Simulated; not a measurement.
Base system: BeSe in the zinc blende structure (space group F-43m, No. 216; a = 5.178 Å).

Structures relaxed with PBE (plane waves to 420 eV, PAW, scalar-relativistic without spin-orbit coupling).

Base:

Simulated powder pattern, Cu Kα1, λ = 1.54056 Å (kinematic, ideal powder, no thermal factors, no anomalous dispersion; the 14 strongest lines at most, above 2 %, up to 2θ = 90°):

| 2θ (°) | I/Imax (%) | hkl |
|---|---|---|
| 29.86 | 100 | (111) |
| 34.62 | 42 | (200) |
| 49.77 | 40 | (220) |
| 59.13 | 42 | (311) |
| 62.04 | 10 | (222) |
| 73.04 | 6.4 | (400) |
| 80.85 | 17 | (331) |
| 83.41 | 13 | (420) |

After one change:

Simulated powder pattern, Cu Kα1, λ = 1.54056 Å (kinematic, ideal powder, no thermal factors, no anomalous dispersion; the 14 strongest lines at most, above 2 %, up to 2θ = 90°):

```json
[
 {"2θ (°)": "33.59", "I/Imax (%)": "100"},
 {"2θ (°)": "38.98", "I/Imax (%)": "42"},
 {"2θ (°)": "56.31", "I/Imax (%)": "38"},
 {"2θ (°)": "67.18", "I/Imax (%)": "39"},
 {"2θ (°)": "70.60", "I/Imax (%)": "9.6"},
 {"2θ (°)": "83.71", "I/Imax (%)": "6.2"}
]
```

**Question.** Which of these changes matches the shifts?
A) pressure 30 GPa
B) pressure 100 GPa
C) pressure 50 GPa
D) pressure 75 GPa

**Answer.** C, pressure 50 GPa. Its volume per atom is 12.31 Å³ against 17.35 Å³, and its space group is F-43m (No. 216).

Load acts through the strain it causes; cell and atoms are relaxed under it. No phonon test of stability was made. No other phases were tried under pressure.

The program is a first-principles code.
